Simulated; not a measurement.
Consider SiO₂ in the rutile structure (space group P4_2/mnm, No. 136).

```xyz
6
Lattice="4.1848 0.0000 0.0000 0.0000 4.1848 0.0000 0.0000 0.0000 2.6684" Properties=species:S:1:pos:R:3 pbc="T T T"
Si     2.0924     2.0924     1.3342
Si     0.0000     0.0000     0.0000
O      3.3733     3.3733     1.3342
O      1.2810     2.9038     0.0000
O      2.9038     1.2810     0.0000
O      0.8114     0.8114     1.3342
```

The other end (x = 1) is SiC2 in the rutile structure (space group P4_2/mnm, No. 136; a hypothetical phase, not in the database extracts checked): 10.02 Å³/atom, gap zero; this end may not be an ambient phase.

The values are results of r2SCAN, scalar-relativistic without spin-orbit coupling, earlier PAW set, not measurements.

C replaces a fraction x of O; each row is one arrangement (x, atoms in the cell, starting space group or random), fully relaxed.

One change was made to it. Results:

The mixing energy amounts to +0.09 eV/atom (to 0.01 eV only: unlike meshes or grids) (against an end that may be hypothetical); the band gap changes from 6.53 eV to zero; the shortest interatomic distance decreases by 0.137 Å (1.760 Å → 1.623 Å); the deviation of the volume from the linear (Vegard-type) interpolation comes out as +10.6 %.

### Question
Which of these changes matches the shifts?
(A) x(C) = 0.25, 12 atoms, Cmmm
(B) x(C) = 0.5, 12 atoms, Pmm2
(C) x(C) = 0.25, 12 atoms, C2/m

### Answer
B, x(C) = 0.5, 12 atoms, Pmm2. For comparison, the mixing energy in the other runs: x(C) = 0.25, 12 atoms, Cmmm gives +0.25 eV/atom; x(C) = 0.25, 12 atoms, C2/m gives +0.22 eV/atom.

A trial with spin polarisation found a lower state for one case, which could not be relaxed; the values given are those without spin. These are small ordered cells, not random alloys; other orderings at the same x differ. Stability against distortions was not tested. All final runs are without spin polarisation. Under x(C) = 0.5, 12 atoms, Pmm2 the cell changed shape so far that it is another structure. The zero or small gap of Si2CO3 can change with the level of theory.
